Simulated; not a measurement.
Checking a run of the unnamed code on a sheet of TiSe₂ (3 atoms in the cell). The aim is a self-consistent single point with DFT, PBEsol, plane waves, default PAW files made with PBE.

Cell that was meant: a = 3.6388 Å, b = 3.6388 Å, c = 16.9400 Å, α = 90.00°, β = 90.00°, γ = 120.00°.

Part of the input:

Unnamed-code input:
```yaml
    - [-1.819399, 3.151292, 0.000000]
    - [0.000000, 0.000000, 16.940023]
  atoms:
    - { symbol: Ti, position: [0.000000, 0.000000, 8.470012] }
    - { symbol: Se, position: [-0.000002, 2.100862, 9.940016] }
    - { symbol: Se, position: [1.819401, 1.050430, 7.000007] }
kpoints:
  mp_grid: { grid: [10, 10, 1] }
hamiltonian:
```

The program printed (abridged):

```
WARN basis.ecutwfc = 420 eV, the default
WARN dft: RAYON_NUM_THREADS=1 ignored (pool sized by the plan → 1); use --threads N
   [... lines left out ...]
PAW frozen core: Se, regenerated for the run's functional, and the local potential with it
Initial density: superposition of atomic densities (neutral atoms: chi_scale 0, normalization atom), corrected by the library's trained network
Initial wavefunctions: pseudopotential atomic-orbital guess
Eigensolver: davidson
Functional: x = pbesol(κ = 0.804, μ = 0.12345679012345678), c = pbesol(β = 0.046)
SCF iter   1: F=—  HF=-13480.703838 eV  |F-HF|=—  |Δ(HF+E_count)|=         —  Δρ=3.54e-1  dr2=3.07e3  ethr=1.77e-3  ⟨swp⟩=18.5  Hψ=13515  notcnv=0
all-band conjugate gradients solve this SCF's bands
preconditioner: auto → LDOS
SCF iter   2: F=—  HF=-19797.663223 eV  |F-HF|=—  |Δ(HF+E_count)|=    6.32e3  Δρ=7.38e-1  dr2=1.22e4  ethr=1.77e-3  ⟨swp⟩=46.0  Hψ=58945  notcnv=190  defer=254  recentre
   [... lines left out ...]
SCF iter  25: F=—  HF=-13251.929373 eV  |F-HF|=—  |Δ(HF+E_count)|=   1.50e-7  Δρ=1.66e-5  dr2=2.07e-6  ethr=3.63e-8  ⟨swp⟩=1.8  Hψ=1539  notcnv=0  defer=8
SCF iter  26: F=—  HF=-13251.929373 eV  |F-HF|=—  |Δ(HF+E_count)|=   3.76e-7  Δρ=9.69e-6  dr2=6.97e-7  ethr=4.69e-9  ⟨swp⟩=2.6  Hψ=2113  notcnv=0  defer=7
SCF iter  27: F=-13251.929373 eV  HF=-13251.929373 eV  |F-HF|=2.73e-10  |Δ(HF+E_count)|=   5.39e-8  Δρ=3.22e-6  dr2=2.69e-8  ethr=2.27e-10  ⟨swp⟩=11.5  Hψ=12328  notcnv=0
SCF 1 converged in 27 iterations: F = -13251.929373 eV  dr2 = 2.69e-8
Free energy (F): -13251.929373 eV
Internal energy: -13251.915751 eV  (E = F + TS)
E sigma→0 (E₀):  -13251.922562 eV
Entropy (-TS):   -0.013623 eV (-4.541 meV/atom)
Fermi energy:    1.347832 eV
--- Forces (eV/Å), atoms counted from 1 ---
  atom   1  Ti    -0.00001435    -0.00000092     0.00003155
  atom   2  Se   158.49078985    44.03370162  -283.31565799
  atom   3  Se  -158.49078251   -44.03370586   283.31563394
--- Stress (GPa, compression-positive) ---
       69.753607      21.487241    -132.846414
       21.487243       0.907598     -36.908587
     -132.846413     -36.908584     237.474081
  P = ⅓ Tr σ = 102.7118 GPa (1027.118 kbar)
  The stress holds the Pulay correction. Without it, at fixed plane waves, as pw.x and ABINIT print it: P = 101.6846 GPa
```

### Question
Can these results be used? Check the input.

### Answer
The run is not sound. The fault is fractional and Cartesian coordinates mixed up. The same three numbers mean different points as fractional and as Cartesian coordinates. To fix it, make label and numbers agree, by changing either. The run converged in 27 iterations without an error; against the sound input the free energy rises by 24.5 eV/atom and the largest force goes from 0.062 to 327.6 eV/Å.

An input that runs soundly differs in these lines (not the only fix; some lines may just follow from the change or write a value another way):
```diff
-    - { symbol: Ti, position: [0.000000, 0.000000, 8.470012] }
-    - { symbol: Se, position: [-0.000002, 2.100862, 9.940016] }
-    - { symbol: Se, position: [1.819401, 1.050430, 7.000007] }
+    - { symbol: Ti, position_ang: [0.000000, 0.000000, 8.470012] }
+    - { symbol: Se, position_ang: [-0.000002, 2.100862, 9.940016] }
+    - { symbol: Se, position_ang: [1.819401, 1.050430, 7.000007] }
```

With that input, the run converged in 7 iterations: free energy E − TS (on the zero of these files) -13325.5387 eV; Fermi level (on the code's own zero) -0.39 eV; pressure averaged over the cell with its vacuum -1.22 GPa; largest force (vector length) 0.062 eV/Å (DFT, PBEsol, plane waves, default PAW files made with PBE).

On the sound input: the starting cell was generated: these elements placed on a structure prototype, without a prior relaxation; it need not be a known phase or ordering of this composition. Its lattice was rescaled in the plane by a random factor within 2.5 % of one. Spin polarisation is off, so a magnetic state, if there is one, cannot be reached.
